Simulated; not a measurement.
Point defect Ti on the Ga site in metastable zinc-blende GaN

Method: PBE, PAW (plane waves to 420 eV). A supercell of 64 sites (2×2×2 repeats of a cell of 8 atoms) was used; the energies come from a 2×2×2 shifted sampling of its zone. Site at the start: the Ga site. These values are not converged in cell size to better than tenths of an eV. PBE's gap is too narrow. Spin–orbit coupling is left out, and no Hubbard U is applied to the open shells. Each state is the lowest found from its start.

Formation energies E_f are those of the neutral cell. Chemical conditions: Ga-rich (Δμ(Ga) = 0.00 eV, Δμ(Ti) = -2.56 eV, bounded by rock-salt TiN; only phases computed here count, gases as isolated molecules at 0 K); N-rich (Δμ(Ga) = -0.87 eV, Δμ(Ti) = -3.43 eV, bounded by rock-salt TiN; only phases computed here count, gases as isolated molecules at 0 K). Reference phases: Ga: alpha gallium, Ti: hcp Ti.

```json
[
 {"charge": "+2", "moment (μB)": "0.9", "largest move off a lattice site (Å)": "0.03", "E_f, Ga-rich (eV)": "–", "E_f, N-rich (eV)": "–", "above the lowest spin state (eV)": "0.00"},
 {"charge": "+1", "moment (μB)": "not spin-polarised", "largest move off a lattice site (Å)": "0.03", "E_f, Ga-rich (eV)": "–", "E_f, N-rich (eV)": "–", "above the lowest spin state (eV)": "0.00"},
 {"charge": "0†", "moment (μB)": "fractional", "largest move off a lattice site (Å)": "0.03", "E_f, Ga-rich (eV)": "2.10", "E_f, N-rich (eV)": "2.10", "above the lowest spin state (eV)": "0.00"},
 {"charge": "−1", "moment (μB)": "0.0", "largest move off a lattice site (Å)": "0.03", "E_f, Ga-rich (eV)": "–", "E_f, N-rich (eV)": "–", "above the lowest spin state (eV)": "0.00"},
 {"charge": "−1", "moment (μB)": "not spin-polarised", "largest move off a lattice site (Å)": "0.03", "E_f, Ga-rich (eV)": "–", "E_f, N-rich (eV)": "–", "above the lowest spin state (eV)": "0.00"}
]
```

† Not settled in this cell, so no level is given: charge 0: fractional moment. The formation energies in its row are those of this unsettled state, and so are rough.

Starting moments that weren't kept: charge −1 began with 2 μB and ended with 0.0. Both rows of charge −1 are thus one non-magnetic state, and a high-spin Ti²⁺ ion (d²) was not reached.

At charge +1 the ion is Ti⁴⁺, with an empty d shell. Charge +2 therefore takes its electron from the valence band, and is not a further oxidation state of Ti.
